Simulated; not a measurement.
Adsorption energy and surface dipole of O on the 1x1 (110) surface of 3C silicon carbide (cut with top plane C + Si), one in a 1x1 cell, started at the site 'over Si at depth 1.5 Å', worked from the runs' numbers; total energies count from the potentials' own zero.

Host crystal: 3C silicon carbide, with a band gap (PBE, scalar-relativistic without spin-orbit coupling).

Calculation: PBE (plane waves to 420 eV, PAW).

Set-up: 13 atoms, 7.7 Å thick at the start under the adsorbate (thin: gaps and levels are the slab's own); mesh 6x6x1; 0.01 eV smearing; dipole correction on; 6 atoms held, the rest relaxed; symmetry of the start imposed; spin-polarised, ending with about 0.1 μB a cell, a value that depends on the mesh; orders that need a larger cell were not tried, no spin-orbit, no U, no dispersion correction. The slab shows no gap over 0.04 eV on its mesh. At the end it is bonded to C. In PBE it is, or lies within 0.03 eV of, the lowest of the starts that converged.

```
quantity                                                           value
----------------------------------------------------------  ------------
slab with the adsorbate                                     -5884.725 eV
clean slab, same cell and mesh                              -5318.044 eV
reference, ½ O2(g)                                           -564.968 eV
area of the cell                                                13.57 Å²
change of the step from the bottom to the top vacuum level      0.423 eV
```

Task: What is the adsorption energy against this reference?

Result: E(slab + adsorbate) − E(slab) − E(reference) = -1.71 eV, so in this state the adsorbate is more stable than in the reference, at a coverage of 7.37 a nm².

Task: What dipole does adsorption add to the slab along the outward normal (Helmholtz relation, ε₀ = 0.005526 e/(V·Å))?

Result: p = −ε₀·A·ΔV = -0.032 e·Å = -0.15 D; its negative end points to the vacuum, which raises the vacuum level.
